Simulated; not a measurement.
**What Ru → W does to RuSb2**

Take RuSb₂ (space group Pnnm, No. 58; a = 5.957 Å, b = 6.663 Å, c = 3.176 Å) as the base.

It is then changed as follows: W takes the place of Ru on all its sites, then cell and atoms are relaxed.

Computed with PBEsol (PAW, spin-orbit coupling left out). Settings: 8×7×14 k-points, 0.05 eV Fermi–Dirac smearing, for the changed cell.

| quantity | base | changed | shift |
|---|---|---|---|
| volume per atom | 21.01 Å³ | 23.14 Å³ | +2.13 Å³ |
| density | 9.08 g/cm³ | 10.22 g/cm³ | +1.14 g/cm³ |
| space group | Pnnm (No. 58) | Pnnm (No. 58) | – |
| shortest interatomic distance | 2.617 Å | 2.694 Å | +0.0777 Å |
| band gap | zero | zero | – |

With Sb present, leaving out spin-orbit coupling can change the band edges. No phonon test of stability was made. As relaxed here, WSb2 is a hypothetical phase, not in the database extracts checked. All final runs are without spin polarisation. WSb2 has a high density of states at the Fermi level and may be magnetic at this level. The zero or small gap of RuSb2 can change with the level of theory.
